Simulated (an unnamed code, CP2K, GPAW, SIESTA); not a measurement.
## One structure in several programs: SiOs (P2_13, 8 atoms in the cell)

Band-structure calculation.

```yaml
crystal:
  lattice:
    - [4.76599, 0.00000, 0.00000]
    - [0.00000, 4.76599, 0.00000]
    - [0.00000, 0.00000, 4.76599]
  atoms:
    - { symbol: Si, position: [0.16476, 0.33524, 0.66476] }
    - { symbol: Si, position: [0.33524, 0.66476, 0.16476] }
    - { symbol: Si, position: [0.66476, 0.16476, 0.33524] }
    - { symbol: Si, position: [0.83524, 0.83524, 0.83524] }
    - { symbol: Os, position: [0.87717, 0.62283, 0.37717] }
    - { symbol: Os, position: [0.62283, 0.37717, 0.87717] }
    - { symbol: Os, position: [0.37717, 0.87717, 0.62283] }
    - { symbol: Os, position: [0.12283, 0.12283, 0.12283] }
```

Shared settings, as the unnamed code writes them: kpoints.mp_grid.grid = 6 6 6; scf.occupations.method = fixed. Potentials and cutoffs stand in the table.

```json
[
 {"code": "SIESTA", "model": "LDA PW92, numerical atomic orbitals TZP, PseudoDojo LDA standard norm-conserving potentials (rewritten from UPF to PSML)", "gap along the path (eV)": "0.48", "smallest direct gap (eV)": "0.53", "cutoff": "grid 350 Ry"},
 {"code": "CP2K", "model": "LDA (Pade form), GPW, DZVP-MOLOPT-SR-GTH basis, GTH-PADE potentials (GTH_POTENTIALS)", "gap along the path (eV)": "0.62", "smallest direct gap (eV)": "0.67", "cutoff": "grid 500 Ry"},
 {"code": "unnamed code", "model": "LDA (PW92), PAW files made with PBE", "gap along the path (eV)": "0.49", "smallest direct gap (eV)": "0.53", "cutoff": "420 eV"},
 {"code": "GPAW", "model": "LDA (Perdew-Wang 92), GPAW PAW datasets LDA (gpaw-data 1.0.1)", "gap along the path (eV)": "0.48", "smallest direct gap (eV)": "0.54", "cutoff": "600 eV"}
]
```

On the unnamed code's run: spin-orbit coupling is off.

The spread over the programs that give each value: gap along the path within 0.14 eV; smallest direct gap within 0.14 eV.

SIESTA and CP2K use small atom-centred bases, whose incompleteness enters pressures, forces and empty levels differently from a plane-wave cutoff.

The starting cell comes from a database of computed structures (which also holds hypothetical and non-ambient phases and stackings), without a prior relaxation at this level.

Left out of this page: FLEUR (not drawn, or without a comparable value).

Keys are those of the unnamed code.
